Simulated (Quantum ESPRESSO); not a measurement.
## Input and output of a self-consistent single point for NiBi (P6_3/mmc, 4 atoms in the cell) (Quantum ESPRESSO)

Level of theory: LDA (PZ), PSlibrary PAW (LDA) pseudopotentials (plane waves; Quantum ESPRESSO).

Input as run:

```fortran
&CONTROL
  calculation = 'scf'
  prefix = 'nibi'
  outdir = './work'
  pseudo_dir = './'
  tprnfor = .true.
  tstress = .true.
/
&SYSTEM
  ibrav = 0
  nat = 4
  ntyp = 2
  ecutwfc = 50
  ecutrho = 500
  occupations = 'smearing'
  smearing = 'fermi-dirac'
  degauss = 0.0073499
/
&ELECTRONS
  conv_thr = 1.0e-11
  mixing_beta = 0.4
/
ATOMIC_SPECIES
Ni    58.6934  Ni.pz-n-kjpaw_psl.1.0.0.UPF
Bi   208.9804  Bi.pz-dn-kjpaw_psl.1.0.0.UPF
ATOMIC_POSITIONS {bohr}
Ni    0.00000000    0.00000000    4.88729852
Ni    0.00000000    0.00000000    0.00000000
Bi    0.00000000    4.43170997    2.44364926
Bi    3.83797342    2.21585498    7.33094778
K_POINTS {automatic}
10 10 7  0 0 0
CELL_PARAMETERS {angstrom}
   4.06193614     0.00000000     0.00000000
  -2.03096807     3.51773988     0.00000000
   0.00000000     0.00000000     5.17249400
```

Output, abridged:

```
     file Ni.pz-n-kjpaw_psl.1.0.0.UPF: wavefunction(s)  4S 3D renormalized
     file Bi.pz-dn-kjpaw_psl.1.0.0.UPF: wavefunction(s)  6P 5D renormalized
     Message from routine setup:
     using ibrav=0 with symmetry is DISCOURAGED, use correct ibrav instead
     G-vector sticks info
     --------------------
     sticks:   dense  smooth     PW     G-vecs:    dense   smooth      PW
     Sum        2053     817    241                94245    23769    3755

     bravais-lattice index     =            0
     lattice parameter (alat)  =       7.6759  a.u.
     unit-cell volume          =     498.7621 (a.u.)^3
     number of atoms/cell      =            4
     number of atomic types    =            2
     number of electrons       =        50.00
     number of Kohn-Sham states=           30
     kinetic-energy cutoff     =      50.0000  Ry
     charge density cutoff     =     500.0000  Ry
     scf convergence threshold =      1.0E-11
     mixing beta               =       0.4000
     number of iterations used =            8  plain     mixing
     Exchange-correlation= SLA  PZ   NOGX NOGC
                           (   1   1   0   0   0   0   0)

     crystal axes: (cart. coord. in units of alat)
               a(1) = (   1.000000   0.000000   0.000000 )
               a(2) = (  -0.500000   0.866025   0.000000 )
               a(3) = (   0.000000   0.000000   1.273406 )

     reciprocal axes: (cart. coord. in units 2 pi/alat)
               b(1) = (  1.000000  0.577350 -0.000000 )
               b(2) = (  0.000000  1.154701  0.000000 )
               b(3) = (  0.000000 -0.000000  0.785295 )

     ./Ni.pz-n-kjpaw_psl.1.0.0.UPF
     Pseudo is Projector augmented-wave + core cor, Zval = 10.0
     Shape of augmentation charge: PSQ
     Using radial grid of 1195 points,  6 beta functions with:
     Q(r) pseudized with 0 coefficients

     ./Bi.pz-dn-kjpaw_psl.1.0.0.UPF
     Pseudo is Projector augmented-wave + core cor, Zval = 15.0
     Shape of augmentation charge: PSQ
     Using radial grid of 1283 points,  6 beta functions with:
     Q(r) pseudized with 0 coefficients

     atomic species   valence    mass     pseudopotential
     Ni               10.00    58.69340     Ni( 1.00)
     Bi               15.00   208.98040     Bi( 1.00)

     24 Sym. Ops., with inversion, found (12 have fractional translation)

   Cartesian axes

     site n.     atom                  positions (alat units)
         1        Ni     tau(   1) = (   0.0000000   0.0000000   0.6367030  )
         2        Ni     tau(   2) = (   0.0000000   0.0000000   0.0000000  )
         3        Bi     tau(   3) = (   0.0000000   0.5773503   0.3183515  )
         4        Bi     tau(   4) = (   0.5000000   0.2886751   0.9550545  )

     number of k points=    56  Fermi-Dirac smearing, width (Ry)=  0.0073
                       cart. coord. in units 2pi/alat
        k(    1) = (   0.0000000   0.0000000   0.0000000), wk =   0.0028571
        k(    2) = (   0.0000000   0.0000000   0.1121851), wk =   0.0057143
        k(    3) = (   0.0000000   0.0000000   0.2243701), wk =   0.0057143
   [... 53 lines left out ...]

     Dense  grid:    94245 G-vectors     FFT dimensions: (  60,  60,  72)

     Smooth grid:    23769 G-vectors     FFT dimensions: (  36,  36,  48)

     Initial potential from superposition of free atoms

     starting charge      49.9983, renormalised to      50.0000

     Self-consistent Calculation

     iteration #  1     ecut=    50.00 Ry     beta= 0.40
     Davidson diagonalization with overlap
     ethr =  1.00E-02,  avg # of iterations =  2.9

     total energy              =   -2127.91514344 Ry
     estimated scf accuracy    <       1.89920604 Ry

     iteration #  2     ecut=    50.00 Ry     beta= 0.40
     Davidson diagonalization with overlap
     ethr =  3.80E-03,  avg # of iterations =  3.6

     total energy              =   -2127.74102403 Ry
     estimated scf accuracy    <      10.16806031 Ry

     iteration #  3     ecut=    50.00 Ry     beta= 0.40
     Davidson diagonalization with overlap
     ethr =  3.80E-03,  avg # of iterations =  2.6

     total energy              =   -2128.79613514 Ry
     estimated scf accuracy    <       0.02581113 Ry

   [... 9 blocks of this kind left out ...]

     iteration # 13     ecut=    50.00 Ry     beta= 0.40
     Davidson diagonalization with overlap
     ethr =  6.03E-12,  avg # of iterations =  2.0

     total energy              =   -2128.81407289 Ry
     estimated scf accuracy    <          5.7E-10 Ry

     iteration # 14     ecut=    50.00 Ry     beta= 0.40
     Davidson diagonalization with overlap
     ethr =  1.14E-12,  avg # of iterations =  1.1

     End of self-consistent calculation

          k = 0.0000 0.0000 0.0000 (  2957 PWs)   bands (ev):

    -8.8128  -8.8128  -8.7657  -8.7237  -8.7237  -8.7191  -8.7191  -8.7066
    -8.6627  -8.6627   0.1422   4.0062   8.1607  10.3890  10.3890  11.0643
    11.7660  11.7660  12.2662  12.2662  12.9080  12.9080  14.1389  14.8006
    14.8006  16.5386  16.5386  16.8248  17.7097  18.3578

          k = 0.0000 0.0000 0.1122 (  2992 PWs)   bands (ev):

    -8.8121  -8.8121  -8.7624  -8.7295  -8.7295  -8.7171  -8.7171  -8.7091
    -8.6603  -8.6603   0.2538   3.5870   8.7132  10.4616  10.4616  11.1440
    11.8089  11.8089  12.1495  12.1495  12.7881  12.7881  13.9712  15.0079
    15.0079  16.5248  16.5248  16.9201  17.0771  18.6273

   [... 54 blocks of this kind left out ...]

     the Fermi energy is    13.9840 ev

!    total energy              =   -2128.81407289 Ry
     estimated scf accuracy    <          5.6E-12 Ry
     smearing contrib. (-TS)   =      -0.00622500 Ry
     internal energy E=F+TS    =   -2128.80784789 Ry

     The total energy is F=E-TS. E is the sum of the following terms:
     one-electron contribution =     -95.97952765 Ry
     hartree contribution      =     105.52572773 Ry
     xc contribution           =    -146.66849729 Ry
     ewald contribution        =    -361.66908617 Ry
     one-center paw contrib.   =   -1630.01646450 Ry

     convergence has been achieved in  14 iterations

     Forces acting on atoms (cartesian axes, Ry/au):

     atom    1 type  1   force =     0.00000000    0.00000000    0.00000000
   [... zero for the other atoms too ...]

     Total force =     0.000000     Total SCF correction =     0.000000

          total   stress  (Ry/bohr**3)                   (kbar)     P=      -13.02
  -0.00006489   0.00000000   0.00000000           -9.54        0.00        0.00
   0.00000000  -0.00006489  -0.00000000            0.00       -9.54       -0.00
   0.00000000  -0.00000000  -0.00013583            0.00       -0.00      -19.98

   JOB DONE.
```

The run converged in 14 iterations.

The starting cell comes from a database of computed structures (which also holds hypothetical and non-ambient phases and stackings), without a prior relaxation at this level. Its lattice was rescaled by a random factor within 2.5 % of one. Spin polarisation is off.

Cost on one core of a shared machine: roughly 90 s.
